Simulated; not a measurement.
The parent structure is BaTiO3 (space group P4mm, No. 99; a = 3.955 Å, c = 4.044 Å). Axes: x, y, z lie along a, b, c of the conventional cell.

It is then changed as follows: the symmetric strain tensor [0.0023 -0.0099 0.0032; -0.0099 -0.0063 0.0132; 0.0032 0.0132 0.0102], atoms relaxed at fixed cell.

Levels (PAW): PBEsol (420 eV, without spin-orbit coupling); r2SCAN (500 eV, without spin-orbit coupling); HSE06 (420 eV, no SOC).

At the geometry relaxed with PBEsol, these levels gave the following band gaps, in shuffled order: (a) 2.42 eV, (b) 3.51 eV, (c) 2.01 eV.

Match each gap to its level.

(a) r2SCAN; (b) HSE06; (c) PBEsol.

Single points use the geometry relaxed with PBEsol. HSE06 gaps are upper bounds (no full band path). No phonon test of stability was made. The final runs are not spin-polarised.
